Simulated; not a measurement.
We look at the surface energy of the Au(110) slab, the mean of its two faces. Reaction: 11 Au (fcc) → cell A.

Cell A: a slab of Au (fcc, Fm-3m) cut along (110), 11 atoms, rectangular cell of 4.16 × 2.94 Å (12.2 Å²), symmetry Pmmm, 14.5 Å thick under 16 Å of vacuum, in-plane vectors held at the crystal's; planes from bottom to top: Au × 11; all atoms within 0.5 Å of the crystal's sites, so no reconstruction; spin state with PBE: run without spin, k-point mesh 11×16×1.
```xyz
11
Lattice="4.1582 0.0000 0.0000 0.0000 2.9403 0.0000 0.0000 0.0000 30.7013" Properties=species:S:1:pos:R:3 pbc="T T T"
Au     0.0000     0.0000     8.1224
Au     2.0791     1.4701     9.3964
Au     0.0000     0.0000    10.9845
Au     2.0791     1.4701    12.4049
Au     0.0000     0.0000    13.8904
Au     2.0791     1.4701    15.3507
Au     0.0000     0.0000    16.8109
Au     2.0791     1.4701    18.2965
Au     0.0000     0.0000    19.7168
Au     2.0791     1.4701    21.3049
Au     0.0000     0.0000    22.5789
```

Reference: Au (fcc, Fm-3m), 1 atom in the cell, a perfect crystal on lattice vectors that match the other cells', k-point mesh 11×16×31 on the run's own vectors.

All numbers come from an electronic-structure code, plane waves with PAW, its PAW set soft_1, cutoff 420 eV, 500 eV for r2SCAN. The structures are at rest with PBE, within the held lattices; other levels are single points on them. Neutral cells; Fermi-Dirac smearing of at most 0.10 eV in the solids, energies taken to zero width. The lattices are those relaxed with PBE, so at other levels the solids can be strained, which adds to the spread. A dispersion term (D3(BJ), or D4 for r2SCAN) was computed beside these levels and is taken off wherever the name lacks it. No zero-point or thermal terms. The structures are the rest points that the relaxations reached, not proven lowest. The runs are scalar-relativistic, without spin-orbit coupling. Values are for these cell sizes.

### Question
Estimate the value that PBE returns for this input.

### Answer
0.91 J/m², for 11 Au (fcc) → cell A.

### Question
What do the other levels give, and how wide is the spread?

### Answer
```json
[
 {"Level": "r2SCAN", "value (J/m²)": "1.10", "less PBE": "0.19"}
]
```

The levels span 0.19 J/m², from PBE (0.91) to r2SCAN (1.10).
